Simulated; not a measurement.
**HgTe, response to strain**

The parent structure is HgTe in the zinc blende structure (space group F-43m, No. 216; a = 6.510 Å). Axes: x, y, z lie along the cube axes.

Strains are applied to the cell and any free atomic positions relax; under biaxial strain the out-of-plane vector relaxes too.

Level of theory: PBEsol/PAW, scalar-relativistic without spin-orbit coupling.

Candidates:
(a) biaxial strain −3.00 %, plane normal [001], relaxed out of plane
(b) biaxial strain +0.50 %, plane normal [001], relaxed out of plane
(c) biaxial strain −1.00 %, plane normal [001], relaxed out of plane
(d) biaxial strain −2.50 %, plane normal [001], relaxed out of plane

Notes on the quantities. energy relative to the base: free energy F.

Question: Order them by energy relative to the base, lowest first.

Answer: (b) biaxial strain +0.50 %, plane normal [001], relaxed out of plane (+0.2 meV/atom), (c) biaxial strain −1.00 %, plane normal [001], relaxed out of plane (+0.8 meV/atom), (d) biaxial strain −2.50 %, plane normal [001], relaxed out of plane (+5.4 meV/atom), (a) biaxial strain −3.00 %, plane normal [001], relaxed out of plane (+7.8 meV/atom)

The mesh was chosen for an insulator and is coarse for the gapless case. Stability against distortions was not tested. All final runs are without spin polarisation.
